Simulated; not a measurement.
Start of a relaxation of (Al,Ge)(As,Ge) alloy cell Al3As3Ge2 (zinc blende start), prepared with a machine-learned potential:

```yaml
crystal:
  lattice:
    - [0.00122, 5.78294, 5.78312]
    - [5.78100, 0.00470, 5.77964]
    - [5.78217, 5.78062, 0.00353]
  atoms:
    - { symbol: Ge, position: [0.99936, 0.00218, 0.00116] }
    - { symbol: Al, position: [0.99696, 0.00055, 0.50044] }
    - { symbol: Al, position: [0.99711, 0.49980, 0.00131] }
    - { symbol: Ge, position: [0.99899, 0.50147, 0.50084] }
    - { symbol: Al, position: [0.50384, 0.99673, 0.99600] }
    - { symbol: Al, position: [0.50346, 0.00086, 0.49997] }
    - { symbol: Al, position: [0.50367, 0.49995, 0.00112] }
    - { symbol: Al, position: [0.50182, 0.49818, 0.49853] }
    - { symbol: As, position: [0.12940, 0.12585, 0.12606] }
    - { symbol: As, position: [0.12774, 0.12299, 0.62284] }
    - { symbol: As, position: [0.12739, 0.62381, 0.12267] }
    - { symbol: As, position: [0.12841, 0.62694, 0.62746] }
    - { symbol: As, position: [0.61765, 0.12618, 0.12614] }
    - { symbol: Ge, position: [0.62530, 0.12583, 0.62398] }
    - { symbol: Ge, position: [0.62547, 0.62445, 0.12609] }
    - { symbol: As, position: [0.61849, 0.62702, 0.62708] }
```

Computed with PBE (plane waves to 420 eV, PAW). No spin–orbit coupling. Its k-point mesh 4×4×4, Fermi–Dirac width 0.01 eV.

Held fixed: nothing of the cell; free forces relaxed under 0.03 eV/Å.

Task: What does it relax into, and how much energy is released?

Result: The energy falls by 0.174 eV, and the end has space group Amm2.

```yaml
crystal:
  lattice:
    - [0.00004, 5.78879, 5.78877]
    - [5.82942, 0.03380, 5.75500]
    - [5.82946, 5.75503, 0.03379]
  atoms:
    - { symbol: Ge, position: [0.99620, 0.00428, 0.00421] }
    - { symbol: Al, position: [0.98501, 0.00190, 0.50175] }
    - { symbol: Al, position: [0.98501, 0.50181, 0.00186] }
    - { symbol: Ge, position: [0.99621, 0.50428, 0.50422] }
    - { symbol: Al, position: [0.50562, 0.99488, 0.99477] }
    - { symbol: Al, position: [0.51224, 0.00191, 0.50174] }
    - { symbol: Al, position: [0.51225, 0.50182, 0.00186] }
    - { symbol: Al, position: [0.50544, 0.49505, 0.49499] }
    - { symbol: As, position: [0.13215, 0.12604, 0.12598] }
    - { symbol: As, position: [0.13077, 0.11971, 0.61965] }
    - { symbol: As, position: [0.13078, 0.61972, 0.11965] }
    - { symbol: As, position: [0.13199, 0.62612, 0.62608] }
    - { symbol: As, position: [0.61671, 0.12605, 0.12597] }
    - { symbol: Ge, position: [0.62397, 0.12662, 0.62633] }
    - { symbol: Ge, position: [0.62397, 0.62644, 0.12656] }
    - { symbol: As, position: [0.61672, 0.62613, 0.62608] }
```
